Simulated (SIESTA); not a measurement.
**SIESTA run on Ca (Cmce, 4 atoms in the cell): self-consistent single point**

Level of theory: SIESTA 5.4.2 with LDA PW92, numerical atomic orbitals DZP, PseudoDojo LDA standard norm-conserving potentials (rewritten from UPF to PSML).

Input as run:

```
# files in the folder: Ca.psml (PseudoDojo LDA standard)
SystemName  Ca
SystemLabel ca

NumberOfAtoms                4
NumberOfSpecies              1
%block ChemicalSpeciesLabel
  1 20 Ca
%endblock ChemicalSpeciesLabel
LatticeConstant              5.020294 Ang
%block LatticeVectors
     0.686344266   -0.727276729    0.000000000
     0.686344266    0.727276729    0.000000000
     0.000000000    0.000000000    1.389176411
%endblock LatticeVectors
AtomicCoordinatesFormat      Ang
%block AtomicCoordinatesAndAtomicSpecies
     3.445650000    2.469706148    1.370475282  1
     3.445650000   -2.469706148    5.603598718  1
     3.445650000    1.181436852    4.857512282  1
     3.445650000   -1.181436852    2.116561718  1
%endblock AtomicCoordinatesAndAtomicSpecies

XC.functional                LDA
XC.authors                   PW92
PAO.BasisSize                DZP
PAO.EnergyShift              0.005 Ry
MeshCutoff                   350 Ry
%block kgrid.MonkhorstPack
    7   0   0  0.0
    0   7   0  0.0
    0   0   5  0.0
%endblock kgrid.MonkhorstPack
OccupationFunction           FD
ElectronicTemperature        0.1 eV

MaxSCFIterations             150
SCF.Mixer.Method             Pulay
SCF.Mixer.Weight             0.2
SCF.Mixer.History            6
SCF.DM.Tolerance             1.0E-05
Diag.ParallelOverK           true
WriteForces                  true
Charge.Mulliken              end
```

The program printed (abridged):

```
reinit: Reading from file input.fdf

reinit: System Name: Ca
reinit: System Label: ca

coor:   Atomic-coordinates input format  =     Cartesian coordinates
coor:                                          (in Angstroms)

siesta: Atomic coordinates (Bohr) and species
siesta:      6.51133   4.66707   2.58982  1        1
siesta:      6.51133  -4.66707  10.58927  1        2
siesta:      6.51133   2.23259   9.17937  1        3
siesta:      6.51133  -2.23259   3.99972  1        4

siesta: System type = bulk

initatomlists: Number of atoms, orbitals, and projectors:      4    36    72

siesta: ******************** Simulation parameters ****************************
redata: Spin configuration                          = none
redata: Time-Reversal Symmetry                      = T
redata: Number of Atomic Species                    =        1
redata: Mesh Cutoff                                 =   350.0000 Ry
redata: Net charge of the system                    =     0.0000 |e|
redata: Min. number of SCF Iter                     =        0
redata: Max. number of SCF Iter                     =      150
redata: SCF convergence failure will abort job
redata: SCF mix quantity                            = Hamiltonian
redata: Mix DM or H after convergence               =   F
redata: Recompute H after scf cycle                 =   F
redata: Mix DM in first SCF step                    =   T
redata: No kicks to SCF
redata: DM Mixing Weight for Kicks                  =     0.5000
redata: Require Harris convergence for SCF          =   F
redata: Harris energy tolerance for SCF             =     0.000100 eV
redata: Require DM convergence for SCF              =   T
redata: DM tolerance for SCF                        =     0.000010
redata: Require EDM convergence for SCF             =   F
redata: EDM tolerance for SCF                       =     0.001000 eV
redata: Require H convergence for SCF               =   T
redata: Hamiltonian tolerance for SCF               =     0.001000 eV
redata: Require (free) Energy convergence for SCF   =   F
redata: (free) Energy tolerance for SCF             =     0.000100 eV
redata: Using DFT-D3 dispersion                     =   F
redata: Using Saved Data (generic)                  =   F
redata: Method of Calculation                       = Diagonalization
redata: Electronic Temperature                      =  1160.4518 K
redata: Number of TDED substeps                     =        3
redata: Dynamics option                             = Single-point calculation
redata: Save all siesta data in one NC              =   F
redata: ***********************************************************************

%block SCF.Mixers
  Pulay
%endblock SCF.Mixers

%block SCF.Mixer.Pulay
  # Mixing method
  method pulay
  variant stable

  # Mixing options
  weight 0.2000
  weight.linear 0.2000
  history 6
%endblock SCF.Mixer.Pulay

DM_history_depth set to one: no extrapolation allowed by default for geometry relaxation
Size of DM history Fstack: 1
Total number of electrons:    40.000000
Total ionic charge:    40.000000

* ProcessorY, Blocksize:    1  37

* Orbital distribution balance (max,min):    36    36

 Kpoints in:          140 . Kpoints trimmed:          123

siesta: k-grid: Number of k-points = 123
siesta: k-points from Monkhorst-Pack grid
siesta: k-cutoff (effective) =    17.435 Ang
siesta: k-point supercell and displacements
siesta: k-grid:     7     0     0      0.000
siesta: k-grid:     0     7     0      0.000
siesta: k-grid:     0     0     5      0.000

diag: Algorithm                                     = D&C
diag: Parallel over k                               =   F
diag: Use parallel 2D distribution                  =   F
diag: Parallel block-size                           = 37
diag: Parallel distribution                         =     1 x     1
diag: Used triangular part                          = Lower
diag: Absolute tolerance                            =  0.100E-15
diag: Orthogonalization factor                      =  0.100E-05
diag: Memory factor                                 =  1.0000

superc: Internal auxiliary supercell:     5 x     5 x     3  =      75
superc: Number of atoms, orbitals, and projectors:    300   2700   5400

                        Single-point calculation

superc: Internal auxiliary supercell:     5 x     5 x     3  =      75
superc: Number of atoms, orbitals, and projectors:    300   2700   5400

outcell: Unit cell vectors (Ang):
        3.445650   -3.651143    0.000000
        3.445650    3.651143    0.000000
        0.000000    0.000000    6.974074

outcell: Cell vector modules (Ang)   :    5.020294    5.020294    6.974074
outcell: Cell angles (23,13,12) (deg):     90.0000     90.0000     93.3172
outcell: Cell volume (Ang**3)        :    175.4755
new_DM -- step:     1
Initializing Density Matrix...

Attempting to read DM from file... Failed...
DM filled with atomic data:

InitMesh: MESH = 60 x 60 x 80 = 288000
InitMesh: Mesh cutoff (required, used) =   350.000   363.671 Ry

stepf: Fermi-Dirac step function

        iscf     Eharris(eV)        E_KS(eV)     FreeEng(eV)     dDmax    Ef(eV) dHmax(eV)
   scf:    1    -4189.427107    -4203.386533    -4203.471323  0.636807 -3.225751  1.933220
   scf:    2    -4203.524856    -4203.456879    -4203.541537  0.061971 -3.251845  1.441127
   scf:    3    -4203.606139    -4203.540669    -4203.624843  0.152056 -3.327394  0.018779
   scf:    4    -4203.540483    -4203.540588    -4203.624844  0.002864 -3.333643  0.038070
   scf:    5    -4203.540543    -4203.540565    -4203.624817  0.000655 -3.333891  0.044739
   scf:    6    -4203.540708    -4203.540647    -4203.624916  0.004293 -3.332736  0.000086
   scf:    7    -4203.540648    -4203.540647    -4203.624916  0.000012 -3.332751  0.000131
   scf:    8    -4203.540647    -4203.540647    -4203.624916  0.000017 -3.332744  0.000031
   scf:    9    -4203.540647    -4203.540647    -4203.624916  0.000003 -3.332745  0.000000

SCF Convergence by DM+H criterion
max |DM_out - DM_in|         :     0.0000027594
max |H_out - H_in|      (eV) :     0.0000004282
SCF cycle converged after 9 iterations

Using DM_out to compute the final energy and forces

siesta: E_KS(eV) =            -4203.5406

siesta: E_KS - E_eggbox =     -4203.5406

siesta: Atomic forces (eV/Ang):
     1   -0.000000   -0.019141   -0.059453
     2   -0.000000    0.019141    0.059453
     3   -0.000000    0.019140   -0.059453
     4   -0.000000   -0.019140    0.059453
   Tot   -0.000000   -0.000000    0.000000
   Max    0.059453
   Res    0.036060    sqrt( Sum f_i^2 / 3N )
   Max    0.059453    constrained

Stress tensor Voigt[x,y,z,yz,xz,xy] (kbar):      -39.93      -31.47      -39.63       -0.00       -0.00       -0.00
(Free)E + p*V (eV/cell)    -4199.5713
Target enthalpy (eV/cell)    -4203.6249

siesta: Program's energy decomposition (eV):
siesta: Ebs     =     -1094.176233
siesta: Eions   =      6588.732049
siesta: Ena     =      1368.064458
siesta: Ekin    =      1406.896983
siesta: Enl     =       350.163695
siesta: Eso     =         0.000000
siesta: Edftu   =         0.000000
siesta: DEna    =        38.163972
siesta: DUscf   =         0.616423
siesta: DUext   =         0.000000
siesta: Ex      =      -700.165037
siesta: Ec      =       -78.549093
siesta: Exc     =      -778.714130
siesta: Eharris =     -4203.540647
siesta: Etot    =     -4203.540647
siesta: FreeEng =     -4203.624916

siesta: Atomic forces (eV/Ang):
siesta:      1   -0.000000   -0.019141   -0.059453
siesta:      2   -0.000000    0.019141    0.059453
siesta:      3   -0.000000    0.019140   -0.059453
siesta:      4   -0.000000   -0.019140    0.059453
siesta: ----------------------------------------
siesta:    Tot   -0.000000   -0.000000    0.000000

siesta: Stress tensor (static) (eV/Ang**3):
siesta:    -0.024925    0.000000   -0.000000
siesta:    -0.000000   -0.019641   -0.000000
siesta:    -0.000000   -0.000000   -0.024737

siesta: Cell volume =        175.475525 Ang**3

siesta: Pressure (static):
siesta:                Solid            Molecule  Units
siesta:           0.00025160          0.00025079  Ry/Bohr**3
siesta:           0.02310103          0.02302619  eV/Ang**3
siesta:          37.01193092         36.89202347  kBar

mulliken: Atomic and Orbital Populations:

Species: Ca
Atom  Qatom  Qorb
               3s      4s      4s      3py     3pz     3px     4py     4pz
               4px
   1 10.000   1.987   0.948  -0.010   2.012   2.011   2.010   0.361   0.333
              0.348
   2 10.000   1.987   0.948  -0.010   2.012   2.011   2.010   0.361   0.333
   [... 5 lines left out ...]

mulliken: Qtot =       40.000

Mulliken Atomic Populations:
Atom #   charge [q] valence [e]  Species
     1     0.000000   10.000000  Ca
     2     0.000000   10.000000  Ca
     3    -0.000000   10.000000  Ca
     4     0.000000   10.000000  Ca
 Total    -0.000000
```

The run converged in 9 iterations.

The starting cell comes from a database of computed structures (which also holds hypothetical and non-ambient phases and stackings), without a prior relaxation at this level. Its lattice was rescaled by up to half a per cent. Calcium's ambient phase is fcc, not this one. The automatic DZP basis holds only s and p orbitals here (3s, 4s, 3p and 4p, 9 per atom) and no 3d, which calcium's bonding needs. The pressure of about 4 GPa, the forces and the energy are therefore those of this poor basis, and the pressure shouldn't be read as LDA's own for this cell.
